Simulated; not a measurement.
Terminations of the (100) surface of alpha tin (Sn plane on top), measured from the surface '1x1 canted dihydride'. Atoms come from or go to: Al: fcc Al, As: rhombohedral As, Ge: germanium, H: ½ H2(g), I: ½ I2(g), S: ⅛ S8(g), Sb: rhombohedral Sb, Se: trigonal Se, Sn: beta tin, Te: trigonal Te. ΔE is the energy of forming the row's surface from that one (negative: more stable at these reservoirs); the vacuum level's shift is aligned on the shared bottom. No zero-point or thermal terms. These are constructed structures in small cells; real faces may alloy, dewet or reconstruct in larger ones, and not all known structures of the face are among them. Slabs of about 12 Å, Fermi-Dirac smearing of 0.025 eV. Bottom of the slabs: dihydride, held. Relaxed from the named starts with such symmetry as they have, on meshes of like density; energies extrapolated to zero smearing; spin only where a row says so; no spin-orbit coupling, no U. Brackets mark spin-polarised runs, whose order is one that fits the cell. Where a second, spin-polarised start was run, the lower counts. A dash marks a value that is undefined for that row (no clear gap, or no work function of a gapped slab) or was not read reliably on its mesh.

Method: PBE (plane waves to 420 eV, PAW).

```tsv
surface	atoms added per 1x1	ΔE per 1x1 (eV)	shift of the vacuum level (eV)	work function (eV)
top plane replaced by As dimers, 2x1	+1 As, -2 H, -1 Sn	[?]	0.22	4.91
top plane replaced by bridging Se, 1x1 [spin start, no net moment]	-2 H, +1 Se, -1 Sn	[?]	0.99	–
top plane replaced by Ge dimers, 2x1	+1 Ge, -2 H, -1 Sn	0.11	-0.23	–
top plane replaced by bridging Te, 1x1 [spin start, no net moment]	-2 H, -1 Sn, +1 Te	-0.81	0.46	4.93
top plane replaced by Sb dimers, 2x1	-2 H, +1 Sb, -1 Sn	-0.51	0.10	–
p(2x1) symmetric dimers [spin start, no net moment]	-2 H	-0.02	-0.38	4.29
2x1 dimers with I on every atom	-2 H, +1 I	-1.43	0.81	–
top plane replaced by Al dimers, 2x1	+1 Al, -2 H, -1 Sn	[?]	-0.53	–
top plane replaced by bridging S, 1x1 [spin start, no net moment]	-2 H, +1 S, -1 Sn	-0.65	1.30	–
p(2x2) alternately buckled dimers	-2 H	-0.20	-0.40	–
p(2x1) buckled dimers	-2 H	-0.20	-0.41	–
relaxed from the ideal bulk-terminated 1x1 [spin start, no net moment]	-2 H	0.36	-0.10	4.57
```

Task: Complete the blanks.

Result: 
- top plane replaced by As dimers, 2x1, ΔE per 1x1 (eV): -0.34
- top plane replaced by bridging Se, 1x1 [spin start, no net moment], ΔE per 1x1 (eV): -0.87
- top plane replaced by Al dimers, 2x1, ΔE per 1x1 (eV): 0.15
